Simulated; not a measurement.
Starting structure for a constructed model of the (100) surface of fcc Ni, ferromagnetic, a layer of Zn in place of the second plane (bottom of the slab: a bare face, its two planes held).

```xyz
6
Lattice="2.4886 0.0000 0.0000 0.0000 2.4886 0.0000 0.0000 0.0000 25.0000" Properties=species:S:1:pos:R:3 pbc="T T T"
Ni     1.2443     1.2443     8.1128
Ni     0.0000     0.0000     9.8725
Ni     1.2443     1.2443    11.6322
Ni     0.0000     0.0000    13.3918
Zn     1.2443     1.2443    15.1395
Ni     0.0000     0.0000    16.8872
```

These are PBE (plane waves to 420 eV, PAW) values and carry that method's errors.

Model: 6-atom slab, 8.8 Å thick at the start (thin: gaps and levels are the slab's own), 15x15x1 mesh, Fermi-Dirac 0.1 eV, dipole correction, 2 atoms held, the rest relaxed; symmetry of the start imposed; spin-polarised, no spin-orbit, no U. Held atoms (counted from 1): 1, 2.

**Question.** Which atoms move most when this structure relaxes, how far, and what energy is gained?

**Answer.** the energy falls by 0.048 eV. The run ends with a moment of 2.1 μB a cell: the outermost Ni, started parallel to the other Ni atoms, ends with a small opposite moment (-0.12 μB), so this may not be the lowest magnetic state. It is one candidate, not shown to be the stable structure of the face. Moves over a fifth of the largest (Å, atoms counted from 1):

```json
[
 {"atom": "Ni6", "Δx": "0.00", "Δy": "0.00", "Δz": "0.18"},
 {"atom": "Zn5", "Δx": "0.00", "Δy": "0.00", "Δz": "0.13"}
]
```

Path of the relaxation:

```csv
step,E − E_final (eV),largest force component (eV/Å)
1,0.048,0.660
2,0.018,0.407
3,0.000,0.052
4,0.000,0.029
5,0.000,0.002
```
